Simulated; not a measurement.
Adsorption energy and surface dipole of Cl on the 1x1 (101) (indexed on the two-atom tetragonal cell) surface of TiAl (cut with top plane Al + Ti), one in a 2x1 cell, started at the site 'bridge Ti-Ti (span 2.8 Å)', worked from the runs' numbers; total energies count from the potentials' own zero.

The numbers are results of PBE (plane waves to 420 eV, PAW), not measurements.

Slab: 17 atoms, 7.1 Å thick at the start under the adsorbate (thin: gaps and levels are the slab's own); k 5x6x1, smearing 0.1 eV, dipole-corrected; 8 atoms held, the rest relaxed; held to the start's symmetry, so lower structures may exist; no spin, no spin-orbit, no U, no dispersion correction. At the end it is bonded to Al + 2 Ti. In PBE it is, or lies within 0.03 eV of, the lowest of the starts that converged.

| quantity | value |
|---|---|
| slab with the adsorbate | -25380.331 eV |
| clean slab, same cell and mesh | -24297.872 eV |
| reference, ½ Cl2(g) | -1079.444 eV |
| area of the cell | 27.99 Å² |
| change of the step from the bottom to the top vacuum level | 0.125 eV |

**Question.** What is the adsorption energy against this reference?

**Answer.** E(slab + adsorbate) − E(slab) − E(reference) = -3.01 eV, so in this state the adsorbate is more stable than in the reference, at a coverage of 3.57 a nm².

**Question.** What dipole does adsorption add to the slab along the outward normal (Helmholtz relation, ε₀ = 0.005526 e/(V·Å))?

**Answer.** p = −ε₀·A·ΔV = -0.019 e·Å = -0.09 D; its negative end points to the vacuum, which raises the vacuum level.
